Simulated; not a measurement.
Output of an unnamed-code run (abridged):

```
WARN dft: RAYON_NUM_THREADS=1 ignored (pool sized by the plan → 1); use --threads N
Pseudopotentials: kind: paw
Pseudopotential: Cs, paw, valence charge 9
Pseudopotential: Cl, paw, valence charge 7
Crystal: 2 atoms, lattice volume = 70.989 Å³
Basis set: ecut = 420.4159175005146 eV, 1357 PW (Γ), exchange–correlation on 60×60×60 points (8 copies of the dense FFT grid, shifted against one another)
Bands: 12, of which v1, the nominal top of the filled ones, is band 8 counted from 1 (7 counted from 0)
Symmetry: 8 space group operations
Space group: P4mm (ITA 99), of the structure as read, at distance tolerance 4.1e-5 Å
k-points: 40 of 216 (time reversal used)
Initial density: superposition of atomic densities (neutral atoms: chi_scale 0, normalization atom), corrected by the library's trained network
Initial wavefunctions: pseudopotential atomic-orbital guess
Eigensolver: davidson
Functional: x = pbe(κ = 0.804, μ = 0.2195149727645171), c = pbe(β = 0.06672455060314922)
SCF iter   1: F=—  HF=-6754.124711 eV  |F-HF|=—  |Δ(HF+E_count)|=         —  Δρ=2.49e-4  dr2=4.69e-5  ethr=1.77e-3  ⟨swp⟩=8.2  Hψ=3416  notcnv=0
all-band conjugate gradients solve this SCF's bands
preconditioner: auto → none
SCF iter   2: F=—  HF=-6754.125212 eV  |F-HF|=—  |Δ(HF+E_count)|=   5.02e-4  Δρ=1.96e-4  dr2=4.01e-5  ethr=2.93e-7  ⟨swp⟩=3.3  Hψ=1474  notcnv=0
SCF iter   3: F=—  HF=-6754.125270 eV  |F-HF|=—  |Δ(HF+E_count)|=   5.75e-5  Δρ=9.67e-5  dr2=5.84e-6  ethr=2.51e-7  ⟨swp⟩=2.0  Hψ=760  notcnv=0
SCF iter   4: F=—  HF=-6754.125278 eV  |F-HF|=—  |Δ(HF+E_count)|=   8.15e-6  Δρ=2.94e-5  dr2=8.06e-7  ethr=3.65e-8  ⟨swp⟩=2.1  Hψ=720  notcnv=0
iter 5 did not close the SCF: its close was put off for the readings that it lacked (scf_convergence_deferred on its scf_iter line)
SCF iter   5: F=-6754.125278 eV  HF=-6754.125278 eV  |F-HF|=6.26e-8  |Δ(HF+E_count)|=   4.53e-7  Δρ=8.01e-6  dr2=8.05e-8  ethr=5.04e-9  ⟨swp⟩=2.1  Hψ=714  notcnv=0
SCF iter   6: F=-6754.125278 eV  HF=-6754.125278 eV  |F-HF|=7.43e-10  |Δ(HF+E_count)|=   2.25e-8  Δρ=9.22e-7  dr2=9.91e-10  ethr=5.03e-10  ⟨swp⟩=2.9  Hψ=1753  notcnv=0
SCF 1 converged in 6 iterations: F = -6754.125278 eV  dr2 = 9.91e-10
SCF converged after 6 iterations
Free energy (F): -6754.125278 eV
Harris-Foulkes:  -6754.125278 eV  (|F-HF|=7.43e-10)
Internal energy: -6754.125278 eV  (E = F + TS)
E sigma→0 (E₀):  -6754.125278 eV
Fermi energy:    5.526320 eV
--- Per-component energies (eV) ---
  E_band       = -55.862215
  E_kinetic    = 304.542039
  E_local      = -431.798057  (includes V_loc(G=0)·N_el)
  E_nonlocal   = 58.550236
  E_hartree    = 140.258125
  E_xc         = -282.669442
  E_vxc        = -250.078474  (∫ρ·V_xc dr)
  E_paw        = -5726.009160  (= ΣΔE_a)
  E_vpaw       = -17.594063  (= ΣTr[D̂ρ^β])
  E_aug_tail   = 0.000089  (compensation charges beyond the density's cutoff)
  E_ewald      = -816.999107
  E_smearing   = -0.000000  (= −TS)
  E_closure    = 0.000000  (closes the sum)
  Σ components = -6754.125278   (vs F -6754.125278, Δ=0.00e0)
--- Forces (eV/Å), atoms counted from 1 ---
  atom   1  Cs     0.00000000     0.00000000    -0.03903537
  atom   2  Cl    -0.00000000     0.00000000     0.03901986
  max |Σ_I F_I| component: 1.55e-5 eV/Å
--- Stress (GPa, compression-positive) ---
        0.777558       0.000000       0.000000
        0.000000       0.777558       0.000000
        0.000000       0.000000       0.772645
  P = ⅓ Tr σ = 0.7759 GPa (7.759 kbar)
  The stress holds the Pulay correction. Without it, at fixed plane waves, as pw.x and ABINIT print it: P = 0.7752 GPa
--- Band table (eV; the first three rows and the last of 40) ---
  k-point 0: bands = ["-16.4717", "-9.2547", "-2.9720", "-2.9720", "-2.9715", "2.9025", "2.9041", "2.9041", "8.1182", "8.3185", "8.3242", "12.8865"]
  k-point 1: bands = ["-16.4526", "-9.2635", "-3.1154", "-2.9392", "-2.9392", "2.5660", "2.8511", "2.8511", "8.4980", "8.7162", "8.9720", "12.6575"]
  k-point 2: bands = ["-16.4136", "-9.2839", "-3.3737", "-2.8714", "-2.8714", "2.0093", "2.7407", "2.7407", "8.9683", "9.8351", "10.6228", "12.4085"]
  k-point 39: bands = ["-16.2645", "-9.0934", "-3.4891", "-3.4891", "-3.4888", "1.8466", "1.8476", "1.8476", "11.3475", "11.3475", "11.3570", "13.2834"]
```

The structure:

```xyz
2
Lattice="4.1406 0.0000 0.0000 0.0000 4.1406 0.0000 0.0000 0.0000 4.1406" Properties=species:S:1:pos:R:3 pbc="T T T"
Cs     0.0000     0.0000     0.0500
Cl     2.0703     2.0703     2.0703
```

Q: Write an input that gives this output.

A: Other spellings and defaults could give the same log, and not every line can be read from it. The input that was run (DFT, PBE, plane waves, default PAW files):

Unnamed-code input:
```yaml
# CsCl
crystal:
  lattice:
    - [4.140600, 0.000000, 0.000000]
    - [0.000000, 4.140600, 0.000000]
    - [0.000000, 0.000000, 4.140600]
  atoms:
    - { symbol: Cs, position: [0.000000, 0.000000, 0.012076] }
    - { symbol: Cl, position: [0.500000, 0.500000, 0.500000] }
basis:
  ecutwfc: 30.9 Ry
kpoints:
  mp_grid: { grid: [6, 6, 6] }
hamiltonian:
  xc: pbe
  pseudopotentials: { kind: paw }
scf:
  occupations: { method: fermi_dirac, width: 0.0015 Ry }
output:
  forces: true
  eigenvalues: true
  stress: true
```

The starting cell has typed, rounded lattice constants, without a prior relaxation at this level. Its lattice was rescaled by up to half a per cent. One atom was moved a little off its site on purpose. The unnamed code's pressure includes its estimate of the finite-basis (Pulay) stress.

The unnamed code is a first-principles code.
